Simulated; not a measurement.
Base system: CdTe in the zinc blende structure (space group F-43m, No. 216).

```yaml
crystal:
  lattice:
    - [0.00000, 3.27903, 3.27903]
    - [3.27903, 0.00000, 3.27903]
    - [3.27903, 3.27903, 0.00000]
  atoms:
    - { symbol: Te, position: [0.75000, 0.75000, 0.75000] }
    - { symbol: Cd, position: [0.00000, 0.00000, 0.00000] }
```

Cartesian axes are those of the cell as printed.

Calculations: r2SCAN (PAW; 500 eV plane waves; scalar-relativistic without spin-orbit coupling), earlier PAW set.

Strains are applied to the cell and any free atomic positions relax; under biaxial strain the out-of-plane vector relaxes too.

One change was made to it. Results:

| quantity | base | after |
|---|---|---|
| valley order (the lowest conduction-band minima on the path, energy above the VBM, named in the base's zone) | Γ 1.16 eV; L along ⟨111⟩ 2.20 eV | Γ 1.24 eV; L along ⟨111⟩ 2.23 eV |
| energy relative to the base (free energy F) | 0 meV/atom | +3.0 meV/atom |
| electron mass (principal values) | 0.089 mₑ (at Γ) | 0.093 mₑ (at Γ) |

Q: Which of these changes matches the shifts?
(A) biaxial strain −4.00 %, plane normal [111], relaxed out of plane
(B) tensor shear ε_xy = −2.40 %
(C) isotropic strain −0.84 %

A: C, isotropic strain −0.84 %. For comparison, the valley order in the other runs: biaxial strain −4.00 %, plane normal [111], relaxed out of plane gives Γ 1.07 eV; L along [1-11] 1.90 eV; X along [100] 2.40 eV; tensor shear ε_xy = −2.40 % gives Γ 1.02 eV; L along [111] 1.90 eV; L along [1-11] 2.24 eV.

Spin-orbit coupling, missing from the scalar runs, can matter with Te. The levels and masses belong to the bands next to the band gap. Masses are band curvatures over ±0.01 Å⁻¹ around the edge. One number stands for values within 4 % of each other. No phonon test of stability was made.
